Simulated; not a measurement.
## AlN, response to strain

Start from AlN in the wurtzite structure (space group P6_3mc, No. 186; a = 3.130 Å, c = 5.018 Å). Axes: x lies along a and z along c of the hexagonal cell.

Strains are applied to the cell and any free atomic positions relax; under biaxial strain the out-of-plane vector relaxes too.

All numbers come from PBE, PAW, 420 eV (without spin-orbit coupling).

Candidates:
(a) biaxial strain +2.26 %, plane normal [001], relaxed out of plane
(b) tensor shear ε_xz = +1.52 %
(c) isotropic strain −1.36 %
(d) biaxial strain +0.66 %, plane normal [001], relaxed out of plane

Base values:

The band gap comes out as 4.03 eV.

**Question.** Order them by band gap, lowest first.

**Answer.** (a) biaxial strain +2.26 %, plane normal [001], relaxed out of plane (3.59 eV), (d) biaxial strain +0.66 %, plane normal [001], relaxed out of plane (3.90 eV), (b) tensor shear ε_xz = +1.52 % (3.99 eV), (c) isotropic strain −1.36 % (4.39 eV)

Semilocal Kohn–Sham gaps tend to fall short of experiment. Stability against distortions was not tested.
